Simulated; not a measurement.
A working input for CrB2Mo (P1, 4 atoms in the cell) (DFT, PBEsol, plane waves, default PAW files made with PBE):

Input:
```yaml
crystal:
  lattice:
    - [3.009990, 0.000000, 0.000000]
    - [0.000000, 1.530770, 4.116070]
    - [0.000000, -1.530770, 4.116070]
  atoms:
    - { symbol: Cr, position: [0.486744, 0.143151, 0.144139] }
    - { symbol: B, position: [0.000187, 0.556064, 0.571317] }
    - { symbol: B, position: [0.514637, 0.451646, 0.445374] }
    - { symbol: Mo, position: [-0.001568, 0.849139, 0.839170] }
kpoints:
  mp_grid: { grid: [7, 7, 7] }
hamiltonian:
  xc: pbesol
  pseudopotentials: { kind: paw }
scf:
  occupations: { method: fermi_dirac, width: 0.1 eV }
output:
  forces: true
  eigenvalues: true
  stress: true
```

The run converged in 6 iterations: free energy E − TS (on the zero of these files) -8554.0289 eV; Fermi level (on the code's own zero) 18.82 eV; pressure -8.53 GPa; largest force (vector length) 1.534 eV/Å. Each of these slips is then made, one at a time:

(1)
```diff
+magnetization:
+  spin_orbit: true
```

(2)
```diff
+  max_iter: 4
```

Q: How does each altered input end?

A: 
(1) Spin-orbit coupling without the non-collinear switch. The program stopped before any SCF iteration, with the message: Error: inconsistent input (magnetization.spin_orbit, magnetization.noncollinear): true requires noncollinear: true — spin–orbit coupling acts on 2-spinor wavefunctions; set both flags.

(2) An iteration limit that is too low. The run ended unconverged after 4 iterations.
```
did not converge after 4 iterations: dr2 = 3.68e-5 (threshold 1.00e-7), under the density mixer `msr1`, which `scf.mixing.algorithm: auto` chose by the deck's other keys (type `scf.mixing.algorithm: msr1` to keep it); raise `scf.max_iter`, which need not help a stalled SCF, or adjust the mixing (`scf.mixing`) or, under a smearing, its width (`scf.o [...]
```

The starting cell comes from a database of computed structures (which also holds hypothetical and non-ambient phases and stackings), without a prior relaxation at this level. Its atoms were displaced at random from the sites of space group no. 38. Spin polarisation is off. In the base run, with a pressure of about -9 GPa the cell is away from its equilibrium volume at this level. In the base run, forces exceed 1 eV/Å. The program's pressure includes its estimate of the finite-basis (Pulay) stress.

Left out of this page: 3 runs of the series outside the window shown, repeating another row's setting, or not comparable.
